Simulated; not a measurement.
## GaCuSe2 under a change: uniaxial strain ε_xx = −4.58 %

Base system: GaCuSe2 in the chalcopyrite structure (space group I-42d, No. 122; a = 5.6720 Å, c = 11.2632 Å). Axes: x, y, z lie along a, b, c of the conventional cell.

Modification: the cell is compressed by 4.58 % along x with no lateral relaxation; the atoms relax in the strained cell.

The values are results of Kohn–Sham DFT with the PBE functional, run with PAW and 420 eV plane waves, spin-orbit coupling left out, earlier PAW set, not measurements. Γ-centred 8×8×8 mesh, Fermi–Dirac width 0.05 eV.

```csv
quantity,base,changed,shift
space group,I-42d (No. 122),I2_12_12_1 (No. 24),–
shortest interatomic distance,2.430 Å,2.389 Å,-0.041 Å
energy relative to the base (free energy F),0 meV/atom,+13 meV/atom,+13 meV/atom
band gap,zero,0.16 eV,–
gap character,–,direct at Γ,–
"valence-band top at Γ (three highest levels, from the VBM)",–,"0.00, -0.03, -0.14 eV",–
largest internal atomic displacement,–,0.017 Å,–
"stress (xx, yy, zz, yz, xz, xy; compression positive) (rough)",–,"(4.2, 2.6, 2.6, 0.0, 0.0, 0.0) GPa",–
```

Final structure:

```yaml
crystal:
  lattice:
    - [-2.70612, 2.83601, 5.63158]
    - [2.70612, -2.83601, 5.63158]
    - [2.70612, 2.83601, -5.63158]
  atoms:
    - { symbol: Cu, position: [0.75078, 0.25078, 0.50000] }
    - { symbol: Cu, position: [0.99922, 0.99922, 0.00000] }
    - { symbol: Ga, position: [0.24932, 0.74932, 0.50000] }
    - { symbol: Ga, position: [0.50068, 0.50068, 0.00000] }
    - { symbol: Se, position: [0.11936, 0.12500, 0.49436] }
    - { symbol: Se, position: [0.63064, 0.62500, 0.50564] }
    - { symbol: Se, position: [0.37500, 0.88442, 0.00942] }
    - { symbol: Se, position: [0.87500, 0.36558, 0.99058] }
```

Without a gap, meshes like the base's 8×8×8 leave anisotropic stresses uncertain by several tenths of a GPa, and small strain energies with them. No phonon test of stability was made. The final runs are not spin-polarised. The zero or small gap of GaCuSe2 can change with the level of theory. k-point labels follow each cell's own Brillouin zone.
